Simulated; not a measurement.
Consider BP in the zinc blende structure (space group F-43m, No. 216; a = 4.537 Å). Axes: x, y, z lie along the cube axes.

The values are results of r2SCAN, no spin-orbit coupling, not measurements.

Strains are applied to the cell and any free atomic positions relax; under biaxial strain the out-of-plane vector relaxes too.

One change was made to it. Results:

```tsv
quantity	base	after
energy relative to the base (free energy F)	0 meV/atom	+0.6 meV/atom
band gap	1.41 eV	1.39 eV
smallest direct gap	3.60 eV	3.54 eV
volume per atom	11.67 Å³	11.76 Å³
hole mass	–	0.13 mₑ out of plane, 0.58 mₑ in plane (at Γ)
```

**Question.** Name the change that was made.
A. biaxial strain +1.67 %, plane normal [111], relaxed out of plane
B. biaxial strain +2.50 %, plane normal [111], relaxed out of plane
C. biaxial strain +1.25 %, plane normal [111], relaxed out of plane
D. biaxial strain +0.42 %, plane normal [111], relaxed out of plane

**Answer.** D, biaxial strain +0.42 %, plane normal [111], relaxed out of plane. For comparison, the energy relative to the base in the other runs: biaxial strain +1.67 %, plane normal [111], relaxed out of plane gives +9.1 meV/atom; biaxial strain +1.25 %, plane normal [111], relaxed out of plane gives +5.1 meV/atom; biaxial strain +2.50 %, plane normal [111], relaxed out of plane gives +20 meV/atom.

Masses are band curvatures over ±0.01 Å⁻¹ around the edge. Whether these cells are dynamically stable was not tested.
